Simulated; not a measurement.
## ZnSe, response to strain

The reference is ZnSe in the zinc blende structure (space group F-43m, No. 216; a = 5.733 Å). Axes: x, y, z lie along the cube axes.

Strains are applied to the cell and any free atomic positions relax; under stress the whole cell relaxes.

The values are results of Kohn–Sham DFT with the PBE functional, run with PAW and 420 eV plane waves, no SOC, not measurements.

Notes on the quantities. energy relative to the base: free energy F.

```csv
case,energy relative to the base,pressure,electron mass,band gap
base,0 meV/atom,-0.01 GPa,0.090 mₑ (at Γ),1.15 eV
isotropic strain −3.01 %,+38 meV/atom,6.39 GPa,0.11 mₑ (at Γ),1.52 eV
uniaxial strain ε_xx = −0.59 %,+0.2 meV/atom,0.33 GPa,0.091 mₑ (at Γ),1.16 eV
uniaxial strain ε_yy = +1.39 %,+1.1 meV/atom,-0.77 GPa,0.087 mₑ (at Γ),1.08 eV
"uniaxial stress, 1 GPa compression along z",+1.7 meV/atom,–,0.090 mₑ (at Γ),1.10 eV
```

Masses are band curvatures over ±0.01 Å⁻¹ around the edge. Beyond what the load breaks, stability against distortions was not tested.
